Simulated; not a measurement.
End structure of the (510) surface of germanium (in the relaxation 2 Ge–Ge bonds formed), started unpaired, with 0 pairs of surface atoms bonded, no caps (bottom of the slab: pairs of surface atoms bonded, H on every dangling bond left over, free):

```xyz
44
Lattice="5.7600 0.0000 0.0000 0.0000 14.6852 0.0000 0.0000 0.0000 28.0000" Properties=species:S:1:pos:R:3 pbc="T T T"
Ge     5.2523    14.1976     9.9249
Ge     4.8281     6.8555     9.9268
Ge     3.4350    12.4294    10.2520
Ge     0.8854     5.0867    10.2508
Ge     0.0397     8.9602    10.8227
Ge     4.2813     1.6166    10.8230
Ge     2.8531     6.2125    11.3291
Ge     1.4665    13.5550    11.3289
Ge    -0.0631     3.4080    11.8458
Ge     4.3835    10.7505    11.8465
Ge     2.7892     0.6180    12.5290
Ge     1.5308     7.9608    12.5291
Ge     0.0638    12.4041    13.0391
Ge     4.2562     5.0614    13.0388
Ge     2.9395     9.6792    13.5962
Ge     1.3804     2.3364    13.5959
Ge     0.0000     6.7778    14.1700
Ge     4.3200    14.1204    14.1700
Ge     2.8800     3.9537    14.7348
Ge     1.4400    11.2963    14.7348
Ge     0.0000     1.1296    15.2996
Ge     4.3200     8.4722    15.2996
Ge     2.9318    12.9327    15.8885
Ge     1.3881     5.5902    15.8886
Ge     0.0396    10.1833    16.4500
Ge     4.2800     2.8404    16.4500
Ge     2.8262     7.2992    16.9814
Ge     1.4935    -0.0437    16.9816
Ge     0.0134     4.4334    17.6700
Ge     4.3068    11.7767    17.6700
Ge     2.7206     1.7920    18.1687
Ge     1.5996     9.1354    18.1683
Ge     0.0117    13.6074    18.7161
Ge     4.3104     6.2666    18.7140
Ge     3.3320    10.4070    19.6127
Ge     0.9871     3.0629    19.6126
Ge    -0.6882     8.5861    19.0572
Ge     5.0081     1.2412    19.0575
H      5.5802    14.2960     8.4068
H      4.4987     6.9540     8.4083
H      3.0849    11.8164     8.8641
H      1.2357     4.4756     8.8622
H      0.9296     9.6170     9.7200
H      3.3909     2.2738     9.7205
```

Slab: 44 atoms, 11.6 Å thick at the start with caps and adatoms (thin: gaps and levels are the slab's own); k 5x2x1, smearing 0.025 eV, dipole-corrected; single point; no symmetry held, on the structure that PBE left; no spin (no spin-polarised run to compare, though such a face may carry moments), no spin-orbit, no U. The slab shows no gap over 0.04 eV on its mesh. In PBE it is, or lies within 0.01 eV a 1x1 cell of, the lowest of the 2 structures of its composition computed so far; larger cells were not tried.

### Question
Estimate the work function of the top face that the program with r2SCAN, at the PBE geometry returns for this input.

### Answer
4.90 eV
